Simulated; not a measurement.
A periodic cell of GaP (zinc blende) whose third vector is tilted, so that it holds one planar fault; atoms relaxed along the normal.

```yaml
crystal:
  lattice:
    - [5.50620, 0.00000, 0.00000]
    - [0.00000, 3.89347, 0.00000]
    - [0.00000, 2.92011, 15.57390]
  atoms:
    - { symbol: Ga, position: [0.00000, 0.29560, 0.93920] }
    - { symbol: P, position: [0.25000, 0.95645, 0.05807] }
    - { symbol: Ga, position: [0.50000, 0.45440, 0.06080] }
    - { symbol: P, position: [0.75000, 0.79355, 0.94193] }
    - { symbol: Ga, position: [0.00000, 0.86142, 0.18477] }
    - { symbol: P, position: [0.25000, 0.76669, 0.31109] }
    - { symbol: Ga, position: [0.50000, 0.26605, 0.31193] }
    - { symbol: P, position: [0.75000, 0.36033, 0.18623] }
    - { symbol: Ga, position: [0.00000, 0.67240, 0.43680] }
    - { symbol: P, position: [0.25000, 0.57805, 0.56261] }
    - { symbol: Ga, position: [0.50000, 0.07760, 0.56320] }
    - { symbol: P, position: [0.75000, 0.17195, 0.43739] }
    - { symbol: Ga, position: [0.00000, 0.48395, 0.68807] }
    - { symbol: P, position: [0.25000, 0.38967, 0.81377] }
    - { symbol: Ga, position: [0.50000, 0.88858, 0.81523] }
    - { symbol: P, position: [0.75000, 0.98331, 0.68891] }
```

k-points: Γ-centred 5×7×2 mesh; occupations: Fermi-Dirac, 0.050 eV; spin polarisation not allowed. Scalar-relativistic, no spin-orbit coupling.

Q: By how much is the crystal slipped, and what fault energy does PBE give against the unslipped cell?

A: On the {110} plane the upper crystal moved by 9/12 of 1/2<110>, a shift of (0.00, 2.92) Å; the fault energy is 624 mJ/m² at the held height of the stack.
